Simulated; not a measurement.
The reference is ZnCu2SnSe4 (space group I-4, No. 82).

```
CELL_PARAMETERS angstrom
     -2.84961     2.84961     5.69125
      2.84961    -2.84961     5.69125
      2.84961     2.84961    -5.69125
ATOMIC_POSITIONS crystal
  Cu 0.00000 0.00000 0.00000
  Cu 0.75000 0.25000 0.50000
  Zn 0.25000 0.75000 0.50000
  Sn 0.50000 0.50000 0.00000
  Se 0.63688 0.62917 0.52591
  Se 0.10326 0.11097 0.47409
  Se 0.37083 0.89674 0.00771
  Se 0.88903 0.36312 0.99229
```

Cartesian axes are those of the cell as printed.

Method: r2SCAN (PAW; 500 eV plane waves; no SOC).

It is then changed as follows: uniaxial strain ε_yy = −3.03 %, all other strain components held at zero, atoms relaxed at fixed cell.

Predict the stress tensor and what it implies for the stiffness.

Stress of the strained cell less that of the base (GPa, compression positive):
```
   1.79   -0.01    0.00
  -0.01    2.72    0.00
   0.00    0.00    1.79
```

Then −Δσ_ii/ε with ε = -0.0303 gives secant stiffness values (nonlinear terms included at this strain): C22 ≈ 90 GPa, C12 ≈ 59 GPa and C23 ≈ 59 GPa.

As a check, the harmonic strain energy −½ V₀ Δσ:ε is 5.9 meV/atom; the computed energy rise is 5.8 meV/atom.

Stability against distortions was not tested. All final runs are without spin polarisation.
